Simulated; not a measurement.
Consider the energy of configuration A over configuration B. The value is E(A) − E(B).

Cell A: a supercell of 72 sites of SiC (4H, P6₃mc) with one empty Si site amid 4 C; H off the lattice sites (1 C at 1.10 Å); the closest two of these centres are 0.9 Å apart; an odd number of electrons; spin state with PBE: net moment 1.0 μB a cell, k-point mesh 3×3×2.
```yaml
crystal:
  lattice:
    - [9.28229, 0.00000, 0.00000]
    - [-4.64114, 8.03870, 0.00000]
    - [0.00000, 0.00000, 10.12928]
  atoms:
    - { symbol: Si, position: [0.22191, 0.11142, 0.93832] }
    - { symbol: Si, position: [0.11089, 0.22244, 0.43752] }
    - { symbol: Si, position: [0.99719, 0.00032, 0.68606] }
    - { symbol: Si, position: [0.00022, 0.00054, 0.18823] }
    - { symbol: C, position: [0.22213, 0.11120, 0.75033] }
    - { symbol: C, position: [0.11091, 0.22242, 0.25012] }
    - { symbol: C, position: [0.00034, 0.00065, 0.49971] }
    - { symbol: C, position: [0.99991, 0.00081, 0.00145] }
    - { symbol: Si, position: [0.22230, 0.44487, 0.93839] }
    - { symbol: Si, position: [0.11144, 0.55532, 0.43785] }
    - { symbol: Si, position: [0.99981, 0.33352, 0.68813] }
    - { symbol: Si, position: [0.99997, 0.33336, 0.18791] }
    - { symbol: C, position: [0.22165, 0.44484, 0.75011] }
    - { symbol: C, position: [0.11120, 0.55531, 0.25025] }
    - { symbol: C, position: [0.00003, 0.33331, 0.50072] }
    - { symbol: C, position: [0.99991, 0.33342, 0.00059] }
    - { symbol: Si, position: [0.22187, 0.77799, 0.93795] }
    - { symbol: Si, position: [0.11115, 0.88879, 0.43795] }
    - { symbol: Si, position: [0.99915, 0.66555, 0.68669] }
    - { symbol: Si, position: [0.00046, 0.66643, 0.18817] }
    - { symbol: C, position: [0.22299, 0.77781, 0.74987] }
    - { symbol: C, position: [0.11100, 0.88889, 0.24995] }
    - { symbol: C, position: [0.00068, 0.66643, 0.49998] }
    - { symbol: C, position: [0.00024, 0.66620, 0.00135] }
    - { symbol: Si, position: [0.55534, 0.11146, 0.93795] }
    - { symbol: Si, position: [0.44454, 0.22218, 0.43795] }
    - { symbol: Si, position: [0.33329, 0.00004, 0.68801] }
    - { symbol: Si, position: [0.33324, 0.00009, 0.18805] }
    - { symbol: C, position: [0.55553, 0.11034, 0.74987] }
    - { symbol: C, position: [0.44444, 0.22233, 0.24995] }
    - { symbol: C, position: [0.33331, 0.00002, 0.50064] }
    - { symbol: C, position: [0.33306, 0.00027, 0.00053] }
    - { symbol: Si, position: [0.55501, 0.44334, 0.93810] }
    - { symbol: Si, position: [0.44327, 0.55478, 0.43803] }
    - { symbol: Si, position: [0.33301, 0.33615, 0.68606] }
    - { symbol: Si, position: [0.33280, 0.33311, 0.18823] }
    - { symbol: C, position: [0.54265, 0.41951, 0.75555] }
    - { symbol: C, position: [0.44359, 0.55525, 0.24864] }
    - { symbol: C, position: [0.33269, 0.33299, 0.49971] }
    - { symbol: C, position: [0.33253, 0.33343, 0.00145] }
    - { symbol: Si, position: [0.55494, 0.77840, 0.93855] }
    - { symbol: Si, position: [0.44455, 0.88878, 0.43808] }
    - { symbol: Si, position: [0.33300, 0.66642, 0.68773] }
    - { symbol: Si, position: [0.33284, 0.66679, 0.18804] }
    - { symbol: C, position: [0.55129, 0.78204, 0.75272] }
    - { symbol: C, position: [0.44434, 0.88900, 0.25008] }
    - { symbol: C, position: [0.33340, 0.66652, 0.50059] }
    - { symbol: C, position: [0.33290, 0.66697, 0.00119] }
    - { symbol: Si, position: [0.88847, 0.11104, 0.93839] }
    - { symbol: Si, position: [0.77801, 0.22189, 0.43785] }
    - { symbol: Si, position: [0.66692, 0.00034, 0.68773] }
    - { symbol: Si, position: [0.66654, 0.00049, 0.18804] }
    - { symbol: C, position: [0.88849, 0.11168, 0.75011] }
    - { symbol: C, position: [0.77802, 0.22213, 0.25025] }
    - { symbol: C, position: [0.66681, 0.99993, 0.50059] }
    - { symbol: C, position: [0.66637, 0.00043, 0.00119] }
    - { symbol: Si, position: [0.88875, 0.44458, 0.93836] }
    - { symbol: Si, position: [0.77897, 0.55436, 0.43789] }
    - { symbol: Si, position: [0.66779, 0.33418, 0.68669] }
    - { symbol: Si, position: [0.66690, 0.33288, 0.18817] }
    - { symbol: C, position: [0.88889, 0.44445, 0.75013] }
    - { symbol: C, position: [0.77849, 0.55485, 0.24856] }
    - { symbol: C, position: [0.66691, 0.33265, 0.49998] }
    - { symbol: C, position: [0.66713, 0.33309, 0.00135] }
    - { symbol: Si, position: [0.88999, 0.77832, 0.93810] }
    - { symbol: Si, position: [0.77856, 0.89006, 0.43803] }
    - { symbol: H, position: [0.61619, 0.71715, 0.71696] }
    - { symbol: Si, position: [0.66687, 0.66646, 0.18844] }
    - { symbol: C, position: [0.91382, 0.79068, 0.75555] }
    - { symbol: C, position: [0.77808, 0.88975, 0.24864] }
    - { symbol: C, position: [0.66744, 0.66590, 0.48007] }
    - { symbol: C, position: [0.66652, 0.66681, 0.99914] }
```

Cell B: a supercell of 72 sites of SiC (4H, P6₃mc) with one empty Si site amid 4 C; H off the lattice sites (1 C at 1.11 Å); the closest two of these centres are 0.9 Å apart; an odd number of electrons; spin state with PBE: net moment 1.0 μB a cell, k-point mesh 3×3×2.
```
CELL_PARAMETERS angstrom
      9.28229     0.00000     0.00000
     -4.64114     8.03870     0.00000
      0.00000     0.00000    10.12928
ATOMIC_POSITIONS crystal
  Si 0.22171 0.11019 0.93840
  Si 0.11135 0.22490 0.43622
  Si 0.99980 0.00020 0.68800
  Si 0.99993 0.00007 0.18809
  C  0.22133 0.10989 0.75093
  C  0.11060 0.22203 0.24930
  C  0.99997 0.00003 0.50065
  C  0.99985 0.00015 0.00090
  Si 0.22222 0.44435 0.93818
  Si 0.11079 0.55542 0.43777
  Si 0.00010 0.33351 0.68773
  Si 0.00000 0.33351 0.18748
  C  0.22205 0.44475 0.75002
  C  0.11094 0.55533 0.24998
  C  0.99959 0.33361 0.50023
  C  0.99992 0.33339 0.00028
  Si 0.22177 0.77823 0.93802
  Si 0.11105 0.88895 0.43779
  Si 0.99987 0.66699 0.68774
  Si 0.00029 0.66662 0.18811
  C  0.22166 0.77834 0.75060
  C  0.11106 0.88894 0.24977
  C  0.00080 0.66684 0.50044
  C  0.00009 0.66658 0.00086
  Si 0.55542 0.11108 0.93775
  Si 0.44567 0.22308 0.43682
  Si 0.33301 0.00013 0.68774
  Si 0.33338 0.99971 0.18811
  C  0.55534 0.11120 0.74962
  C  0.44479 0.22154 0.24951
  C  0.33316 0.99920 0.50044
  C  0.33342 0.99991 0.00086
  Si 0.55556 0.44444 0.93825
  H  0.39400 0.60600 0.46900
  Si 0.33358 0.33421 0.68842
  Si 0.33287 0.33158 0.18881
  C  0.55558 0.44442 0.74994
  C  0.44500 0.55500 0.23056
  C  0.32171 0.30980 0.50618
  C  0.33287 0.33228 0.99973
  Si 0.55565 0.77778 0.93818
  Si 0.44458 0.88921 0.43777
  Si 0.33264 0.66736 0.68915
  Si 0.33272 0.66728 0.18852
  C  0.55525 0.77795 0.75002
  C  0.44467 0.88906 0.24998
  C  0.32880 0.67120 0.50385
  C  0.33300 0.66700 0.99970
  Si 0.88881 0.11119 0.93786
  Si 0.77777 0.22223 0.43750
  Si 0.66649 0.99990 0.68773
  Si 0.66649 0.00000 0.18748
  C  0.88870 0.11130 0.74971
  C  0.77784 0.22216 0.24947
  C  0.66639 0.00041 0.50023
  C  0.66661 0.00008 0.00028
  Si 0.88892 0.44458 0.93775
  Si 0.77692 0.55433 0.43682
  Si 0.66655 0.33345 0.68763
  Si 0.66679 0.33321 0.18746
  C  0.88880 0.44466 0.74962
  C  0.77846 0.55521 0.24951
  C  0.66692 0.33308 0.50025
  C  0.66672 0.33328 0.00025
  Si 0.88981 0.77829 0.93840
  Si 0.77510 0.88865 0.43622
  Si 0.66579 0.66642 0.68842
  Si 0.66842 0.66713 0.18881
  C  0.89011 0.77867 0.75093
  C  0.77797 0.88940 0.24930
  C  0.69020 0.67829 0.50618
  C  0.66772 0.66713 0.99973
```

Computed with an electronic-structure code (plane waves, PAW), its PAW set soft_1, cutoff 420 eV, 500 eV for r2SCAN. The structures are at rest with PBE, within the held lattices; other levels are single points on them. HSE06 runs on coarser k-point meshes, mended by the PBE difference between the two meshes. Neutral cells; Fermi-Dirac smearing of at most 0.05 eV in the solids, energies taken to zero width. The lattices are those relaxed with PBE, so at other levels the solids can be strained, which adds to the spread. Larger cells are relaxed from a start prepared with the learned potential CHGNet, on a coarser mesh till forces fall under 0.03 eV/Å, which some starts already meet. A dispersion term (D3(BJ), or D4 for r2SCAN) was computed beside these levels and is taken off wherever the name lacks it. Space groups of crystals are read within 0.01 Å. No zero-point or thermal terms. Cells are local rest points, mostly with their start's symmetry. Only the doublet was run in both cells. The H leaves three C atoms at the vacancy with dangling bonds, and the quartet with their spins parallel, which may lie lower, wasn't tried, so the values compare the two doublets and not necessarily the ground states. Values are for these cell sizes. Cell A has symmetry Cm within 0.02 Å and got no random move, so less symmetric positions, which may lie lower, weren't tried. Cell B has symmetry Cm within 0.02 Å and got no random move, so less symmetric positions, which may lie lower, weren't tried.

**Question.** What value does PBE give?

**Answer.** 0.05 eV for A less B, too close to call.

**Question.** List the value at the remaining levels and say how far they part.

**Answer.** 
```csv
Level,value (eV),less PBE
r2SCAN,0.05,0.00
HSE06,0.06,0.01
```

The levels shown span only 0.01 eV, too little to tell them apart.

The program is a quantum-chemistry and plane-wave code.
